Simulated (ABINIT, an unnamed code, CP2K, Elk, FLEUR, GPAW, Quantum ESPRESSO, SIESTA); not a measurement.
# HfO₂ (Fm-3m, 3 atoms in the cell) computed with different codes at matched settings

Self-consistent single point, at a second geometry (lattice scaled by 0.98). First geometry:

```yaml
crystal:
  lattice:
    - [0.00000, 2.54178, 2.54178]
    - [2.54178, 0.00000, 2.54178]
    - [2.54178, 2.54178, 0.00000]
  atoms:
    - { symbol: Hf, position: [0.00000, 0.00000, 0.00000] }
    - { symbol: O, position: [0.25000, 0.25000, 0.25000] }
    - { symbol: O, position: [0.75000, 0.75000, 0.75000] }
```

Shared settings, as the unnamed code writes them: kpoints.mp_grid.grid = 9 9 9; scf.occupations.method = fermi_dirac; scf.occupations.width = 0.02 eV. Potentials and cutoffs stand in the table.

```json
[
 {"code": "SIESTA", "model": "GGA PBE, numerical atomic orbitals DZP, PseudoDojo PBE standard norm-conserving potentials (rewritten from UPF to PSML)", "ΔF from the first geometry (meV/atom)": "45.9", "pressure (GPa)": "21.14", "gap on the mesh (eV)": "3.842", "cutoff": "grid 400 Ry"},
 {"code": "CP2K", "model": "PBE, GPW, DZVP-MOLOPT-PBE-GTH basis, GTH-PBE potentials (POTENTIAL_UZH)", "ΔF from the first geometry (meV/atom)": "15.0", "pressure (GPa)": "12.48", "gap on the mesh (eV)": "4.223", "cutoff": "grid 500 Ry"},
 {"code": "FLEUR", "model": "PBE, all-electron FLAPW (FLEUR), scalar-relativistic valence", "ΔF from the first geometry (meV/atom)": "46.5", "pressure (GPa)": "–", "gap on the mesh (eV)": "4.068", "cutoff": "Kmax 4.3 1/bohr"},
 {"code": "ABINIT", "model": "PBE, norm-conserving pseudopotentials (PseudoDojo nc-sr-05 PBE standard)", "ΔF from the first geometry (meV/atom)": "30.7", "pressure (GPa)": "16.49", "gap on the mesh (eV)": "4.101", "cutoff": "84 Ry"},
 {"code": "Quantum ESPRESSO", "model": "PBE, PSlibrary PAW (PBE) pseudopotentials", "ΔF from the first geometry (meV/atom)": "4.7", "pressure (GPa)": "8.81", "gap on the mesh (eV)": "4.217", "cutoff": "55 Ry"},
 {"code": "unnamed code", "model": "PBE, default PAW files", "ΔF from the first geometry (meV/atom)": "41.7", "pressure (GPa)": "18.62", "gap on the mesh (eV)": "4.034", "cutoff": "default"},
 {"code": "Elk", "model": "PBE, all-electron FP-LAPW, Elk's shipped species files, default APW+lo basis", "ΔF from the first geometry (meV/atom)": "42.1", "pressure (GPa)": "–", "gap on the mesh (eV)": "4.040", "cutoff": "default"},
 {"code": "GPAW", "model": "PBE, GPAW PAW datasets PBE (gpaw-data 1.0.1)", "ΔF from the first geometry (meV/atom)": "42.2", "pressure (GPa)": "–", "gap on the mesh (eV)": "4.040", "cutoff": "950 eV"}
]
```

For Quantum ESPRESSO (by 0.5 GPa) and the unnamed code (by 0.9 GPa) the energy change implies a higher mean pressure, against the two pressures, than for the other programs: a sign of finite-basis (Pulay) stress.

A dash marks a value that a program does not give, or that is left out as unsure.

Gaps are read on the mesh.

On the unnamed code's run: spin-orbit coupling is off.

The spread over the programs that give each value: ΔF from the first geometry within 41.8 meV/atom; pressure within 12.33 GPa; gap on the mesh within 0.381 eV.

SIESTA and CP2K use small atom-centred bases, whose incompleteness enters pressures, forces and empty levels differently from a plane-wave cutoff. FLEUR and Elk treat all electrons, but the usual bases taken here (sphere radii, linearisation, local orbitals, empty states) were not tested for convergence, so the values are no reference for the others. The unnamed code's pressure is given at a fixed set of plane waves, as the other plane-wave codes print theirs; with its correction for the finite basis it is 19.57 GPa (the shift of 0.95 GPa shows how far the cutoff is from converged). The pressure of GPAW is left out: its cutoff lies under the one at which its stress was checked. In the gap, SIESTA (by 0.229), CP2K (by 0.152) and Quantum ESPRESSO (by 0.146) lie more than 0.12 eV from the median of the plane-wave programs.

The starting cell has typed, rounded lattice constants, without a prior relaxation at this level. Its lattice was rescaled by a random factor within 2.5 % of one. For this run, on top of that: lattice scaled by 0.98.

Keys are those of the unnamed code.
